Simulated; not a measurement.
Brucite Mg(OH)₂ (model structure) was calculated with LDA (PAW).

Rigid layers of the crystal as relaxed at this level are moved apart or together:

| run | k mesh | layer repeat (Å) | energy against free layers (meV/Å²) | gap on the mesh (eV) |
|---|---|---|---|---|
| 1 | 12×12×8 | 4.47 | -42.36 | 4.618 |
| 2 | 12×12×8 | 4.62 | -40.23 | 4.359 |
| 3 | 12×12×8 | 4.77 | -36.22 | 4.100 |
| 4 | 12×12×8 | 4.97 | -29.79 | 3.771 |
| 5 | 12×12×6 | 5.27 | -20.48 | 3.346 |
| 6 | 12×12×6 | 5.77 | -9.33 | 2.853 |
| 7 | 12×12×6 | 6.77 | -0.66 | 2.514 |
| 8 | 12×12×4 | 8.77 | 1.19 | 2.752 |

The lowest energy of these points lies at a layer repeat of 4.47 Å, the shortest one tried, so the minimum of the curve may lie at a still shorter repeat. The layers keep the shape they have in the crystal: at 8.77 Å, forces of 0.60 eV/Å are left on the H atoms. The small positive energy there is thus no sign that the layers repel each other.

A model structure was made by putting elements into a prototype or built by hand; it is no filed structure, need not be a known phase, and can be a saddle point held by its symmetry.

The program is an electronic-structure code.
